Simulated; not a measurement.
The (115) surface of silicon, 2 pairs of surface atoms bonded, H on both atoms of one pair (paired Si at depth 0.0 Å) alone (bottom of the slab: built like the top, H on every dangling bond, free)

Level of theory: PBE (plane waves to 420 eV, PAW).

Slab: 56 atoms, 15.2 Å thick at the start with caps and adatoms; k 4x3x1, smearing 0.025 eV, dipole-corrected; 8 atoms held, the rest relaxed; no symmetry held; no spin, no spin-orbit, no U. In PBE it lies 0.40 eV a 1x1 cell over the lowest computed structure of the same composition (2 pairs of surface atoms bonded, H on both atoms of one pair (paired Si at depth 1.1 Å) alone).

| Item | Result |
|---|---|
| gap of the slab on its k-mesh | 0.26 eV |
| highest filled level below the top vacuum level | 4.88 eV |
| energy released by relaxation | 2.39 eV |
| cost | roughly 22 core-minutes |
